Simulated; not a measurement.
**A self-consistent single point of AlFe3 (I4mm, 4 atoms in the cell) with the unnamed code**

Level of theory: PBEsol, default PAW files made with PBE (plane waves; the unnamed code).

Input as run:

Unnamed-code input:
```yaml
# AlFe3
crystal:
  lattice:
    - [0.00000000, 2.87270400, 2.87270400]
    - [2.87270400, 0.00000000, 2.87270400]
    - [2.87270400, 2.87270400, 0.00000000]
  atoms:
    - { symbol: Al, position: [0.00870300, 0.00870300, -0.00870300] }
    - { symbol: Fe, position: [0.50000000, 0.50000000, 0.50000000], spin: 4.0 }
    - { symbol: Fe, position: [0.25000000, 0.25000000, 0.25000000], spin: 4.0 }
    - { symbol: Fe, position: [0.75000000, 0.75000000, 0.75000000], spin: 4.0 }
basis:
  ecutwfc: 420.0
kpoints:
  mp_grid:
    grid: [8, 8, 8]
hamiltonian:
  xc: pbesol
  pseudopotentials:
    kind: paw
magnetization:
  spin_polarized: true
scf:
  occupations:
    method: fermi_dirac
    width: 0.1
output:
  forces: true
  eigenvalues: true
  stress: true
```

Output, abridged:

```
WARN dft: RAYON_NUM_THREADS=1 ignored (pool sized by the plan → 1); use --threads N
Pseudopotentials: kind: paw
Pseudopotential: Al, paw, valence charge 3
Pseudopotential: Fe, paw, valence charge 16
Crystal: 4 atoms, lattice volume = 47.414 Å³
Basis set: ecut = 420 eV, 941 PW (Γ), exchange–correlation on 60×60×60 points (8 copies of the dense FFT grid, shifted against one another)
Bands: 38, of which v1, the nominal top of the filled ones, is band 26 counted from 1 (25 counted from 0)
Symmetry: 8 space group operations
Space group: I4mm (ITA 107), of the structure as read, at distance tolerance 3.6e-5 Å
Magnetic group: BNS 107.227 (UNI 887), of the structure as read, at distance tolerance 3.6e-5 Å
k-points: 59 of 512 (time reversal used)
PAW frozen core: Al, regenerated for the run's functional, and the local potential with it
PAW frozen core: Fe, regenerated for the run's functional, and the local potential with it
Initial density: superposition of atomic densities (chi_scale 0.1, normalization cell)
Starting moments: Σ|m| = 12 μB on 3 of 4 sites
Initial wavefunctions: pseudopotential atomic-orbital guess
Eigensolver: davidson
Functional: x = pbesol(κ = 0.804, μ = 0.12345679012345678), c = pbesol(β = 0.046)
SCF iter   1: F=—  HF=-13872.928276 eV  |F-HF|=—  |Δ(HF+E_count)|=         —  Δρ=2.01e-1 (↑2.01e-1 ↓1.01e-1)  dr2=4.41e0  dr2_m=9.50e0  M=6.452 μB ∫|m|=6.786 μB  β_m=0.30  ethr=3.10e-3  ⟨swp⟩=6.3  Hψ=16876  notcnv=0  defer=13
Mixer restart at iter 1: flushing history
all-band conjugate gradients solve this SCF's bands
preconditioner: auto → Kerker (q_TF=auto, 2.762 Å⁻¹)
spin=Collinear: Kerker preconditioning applied to the charge; magnetization (m = ρ↑ − ρ↓) channel mixes plain (no charge-response kernel on spin).
SCF iter   2: F=—  HF=-13870.520112 eV  |F-HF|=—  |Δ(HF+E_count)|=    2.41e0  Δρ=9.78e-2 (↑9.78e-2 ↓7.67e-2)  dr2=4.36e-1  dr2_m=3.24e0  M=6.818 μB ∫|m|=7.204 μB  β_m=0.46  ethr=3.10e-3  ⟨swp⟩=2.5  Hψ=8074  notcnv=0  defer=282
SCF iter   3: F=—  HF=-13871.468836 eV  |F-HF|=—  |Δ(HF+E_count)|=   9.49e-1  Δρ=4.63e-2 (↑4.63e-2 ↓4.45e-2)  dr2=1.41e-1  dr2_m=8.75e-1  M=6.363 μB ∫|m|=6.859 μB  β_m=0.66  ethr=8.55e-4  ⟨swp⟩=2.5  Hψ=7017  notcnv=0  defer=282
SCF iter   4: F=—  HF=-13871.891465 eV  |F-HF|=—  |Δ(HF+E_count)|=         —  Δρ=1.07e-2 (↑8.20e-3 ↓1.07e-2)  dr2=1.54e-1  dr2_m=1.38e-2  M=6.008 μB ∫|m|=6.600 μB  β_m=0.66  ethr=2.76e-4  ⟨swp⟩=2.2  Hψ=7707  notcnv=0  defer=288
Mixer restart at iter 4: flushing history
SCF iter   5: F=—  HF=-13871.856970 eV  |F-HF|=—  |Δ(HF+E_count)|=   3.45e-2  Δρ=8.00e-3 (↑8.00e-3 ↓4.92e-3)  dr2=2.07e-2  dr2_m=1.30e-2  M=5.949 μB ∫|m|=6.523 μB  β_m=0.79  ethr=2.76e-4  ⟨swp⟩=2.0  Hψ=6495  notcnv=0  defer=288
SCF iter   6: F=—  HF=-13871.851438 eV  |F-HF|=—  |Δ(HF+E_count)|=   5.53e-3  Δρ=3.68e-3 (↑1.57e-3 ↓3.68e-3)  dr2=1.38e-2  dr2_m=1.14e-3  M=5.960 μB ∫|m|=6.531 μB  β_m=0.82  ethr=4.06e-5  ⟨swp⟩=2.0  Hψ=9014  notcnv=0  defer=294
SCF iter   7: F=—  HF=-13871.850547 eV  |F-HF|=—  |Δ(HF+E_count)|=   8.91e-4  Δρ=4.01e-3 (↑4.01e-3 ↓1.70e-3)  dr2=9.41e-3  dr2_m=6.88e-4  M=5.935 μB ∫|m|=6.495 μB  β_m=0.85  ethr=2.70e-5  ⟨swp⟩=2.1  Hψ=7405  notcnv=0  defer=294
SCF iter   8: F=—  HF=-13871.850144 eV  |F-HF|=—  |Δ(HF+E_count)|=   4.03e-4  Δρ=2.20e-3 (↑2.20e-3 ↓8.88e-4)  dr2=2.75e-3  dr2_m=2.38e-4  M=5.937 μB ∫|m|=6.498 μB  β_m=0.69  ethr=1.85e-5  ⟨swp⟩=2.5  Hψ=6629  notcnv=0  defer=292
SCF iter   9: F=—  HF=-13871.849467 eV  |F-HF|=—  |Δ(HF+E_count)|=   6.77e-4  Δρ=2.89e-4 (↑2.89e-4 ↓2.59e-4)  dr2=1.05e-4  dr2_m=1.97e-6  M=5.949 μB ∫|m|=6.511 μB  β_m=0.77  ethr=5.40e-6  ⟨swp⟩=2.1  Hψ=6168  notcnv=0  defer=292
SCF iter  10: F=—  HF=-13871.849464 eV  |F-HF|=—  |Δ(HF+E_count)|=   3.03e-6  Δρ=1.17e-4 (↑7.74e-5 ↓1.17e-4)  dr2=1.48e-5  dr2_m=5.18e-7  M=5.950 μB ∫|m|=6.512 μB  β_m=0.89  ethr=2.05e-7  ⟨swp⟩=2.1  Hψ=6115  notcnv=0  defer=288
SCF iter  11: F=—  HF=-13871.849461 eV  |F-HF|=—  |Δ(HF+E_count)|=   2.57e-6  Δρ=4.58e-5 (↑3.51e-5 ↓4.58e-5)  dr2=2.53e-6  dr2_m=4.74e-8  M=5.950 μB ∫|m|=6.512 μB  β_m=0.94  ethr=2.90e-8  ⟨swp⟩=2.2  Hψ=6026  notcnv=0  defer=288
SCF iter  12: F=—  HF=-13871.849461 eV  |F-HF|=—  |Δ(HF+E_count)|=   1.04e-7  Δρ=1.42e-5 (↑1.42e-5 ↓1.39e-5)  dr2=3.24e-7  dr2_m=8.82e-10  M=5.950 μB ∫|m|=6.512 μB  β_m=0.91  ethr=4.96e-9  ⟨swp⟩=1.1  Hψ=4509  notcnv=0  defer=288
SCF iter  13: F=—  HF=-13871.849461 eV  |F-HF|=—  |Δ(HF+E_count)|=   3.43e-8  Δρ=6.63e-7 (↑6.63e-7 ↓6.22e-7)  dr2=4.36e-10  dr2_m=2.53e-11  M=5.950 μB ∫|m|=6.512 μB  β_m=0.96  ethr=6.36e-10  ⟨swp⟩=2.1  Hψ=5584  notcnv=0  defer=288
SCF iter  14: F=-13871.849461 eV  HF=-13871.849461 eV  |F-HF|=3.40e-10  |Δ(HF+E_count)|=  1.13e-10  Δρ=5.88e-7 (↑3.19e-7 ↓5.88e-7)  dr2=3.40e-10  dr2_m=9.92e-12  M=5.950 μB ∫|m|=6.512 μB  ethr=1.00e-12  ⟨swp⟩=6.0  Hψ=16857  notcnv=0
SCF 1 converged in 14 iterations: F = -13871.849461 eV  dr2 = 3.40e-10
SCF converged after 14 iterations
Magnetization: 5.9502 μB (28.4751 up, 22.5249 down)
Absolute magnetization: 6.5126 μB (∫|ρ↑−ρ↓|, with the PAW one-centre terms)
Spin contamination: 0.1260 ħ² per cell (⟨S²⟩ above its minimum at these occupations)
Per-site moments (μB) at R_I (Å): [(-0.07331125898473717, 1.0144631936445212), (2.386467493119897, 1.0262317896406834), (1.8956729885750825, 1.0144631936445212), (1.8956729885750818, 1.0144631936445212)]
Free energy (F): -13871.849461 eV
Harris-Foulkes:  -13871.849461 eV  (|F-HF|=3.40e-10)
Internal energy: -13871.726645 eV  (E = F + TS)
E sigma→0 (E₀):  -13871.788053 eV
Entropy (-TS):   -0.122817 eV (-30.704 meV/atom)
Fermi energy:    15.866766 eV
--- Per-component energies (eV) ---
  E_band       = -723.359810
  E_kinetic    = 1080.049656
  E_local      = -7416.185138  (includes V_loc(G=0)·N_el)
  E_nonlocal   = 670.078208
  E_hartree    = 3162.556347
  E_xc         = -392.053380
  E_vxc        = -485.095853  (∫ρ·V_xc dr)
  E_paw        = -4460.424990  (= ΣΔE_a)
  E_vpaw       = -897.322267  (= ΣTr[D̂ρ^β])
  E_aug_tail   = 0.002446  (compensation charges beyond the density's cutoff)
  E_ewald      = -6516.306537
  E_core_change = 0.556744  (= ΣΔE_core)
  E_smearing   = -0.122817  (= −TS)
  E_closure    = -0.000000  (closes the sum)
  Σ components = -13871.849461   (vs F -13871.849461, Δ=0.00e0)
--- Forces (eV/Å), atoms counted from 1 ---
  atom   1  Al     0.00000000     0.00000000    -0.47879454
  atom   2  Fe     0.00000000     0.00000000     0.04885103
  atom   3  Fe     0.00000000     0.00000000     0.21497196
  atom   4  Fe    -0.00000000    -0.00000000     0.21497196
  max |Σ_I F_I| component: 4.17e-7 eV/Å
--- Stress (GPa, compression-positive) ---
       -7.388923       0.000000      -0.000000
        0.000000      -7.388923       0.000000
       -0.000000       0.000000      -7.446019
  P = ⅓ Tr σ = -7.4080 GPa (-74.080 kbar)
  The stress holds the Pulay correction. Without it, at fixed plane waves, as pw.x and ABINIT print it: P = -7.4922 GPa
--- Band table (eV; the first three rows and the last of 118) ---
  k-point 0 ↑: bands = ["-72.0177", "-71.5425", "-71.5327", "-38.2083", "-38.2078", "-38.2078", "-37.7587", "-37.7585", "-37.7585", "-37.6942", "-37.6938", "-37.6938", "6.2271", "11.7599", "11.7662", "12.2464", "12.2464", "12.2521", "13.0670", [...]
  k-point 1 ↑: bands = ["-72.0173", "-71.5424", "-71.5332", "-38.2095", "-38.2091", "-38.2081", "-37.7559", "-37.7558", "-37.7530", "-37.6999", "-37.6955", "-37.6953", "6.4519", "11.7455", "11.7508", "12.1298", "12.3925", "12.3956", "13.0498", [...]
  k-point 2 ↑: bands = ["-72.0163", "-71.5419", "-71.5346", "-38.2124", "-38.2121", "-38.2079", "-37.7488", "-37.7486", "-37.7400", "-37.7143", "-37.6998", "-37.6995", "7.1068", "11.7426", "11.7829", "11.8051", "12.6614", "12.6624", "12.8405", [...]
  k-point 58 ↓: bands = ["-69.3538", "-69.3489", "-69.2271", "-35.7157", "-35.7157", "-35.6388", "-35.5681", "-35.5681", "-35.5624", "-35.4725", "-35.3861", "-35.3861", "9.9285", "10.6776", "12.5664", "12.8016", "14.5683", "14.5683", "14.6316", [...]
```

The run converged in 14 iterations.

The starting cell comes from a database of computed structures (which also holds hypothetical and non-ambient phases and stackings), without a prior relaxation at this level. Its lattice was rescaled by up to half a per cent. One atom was moved a little off its site on purpose. The magnetic order is the one reached from the typed start; others were not searched systematically. With a pressure of about -7 GPa the cell is away from its equilibrium volume at this level. The unnamed code's pressure includes its estimate of the finite-basis (Pulay) stress.
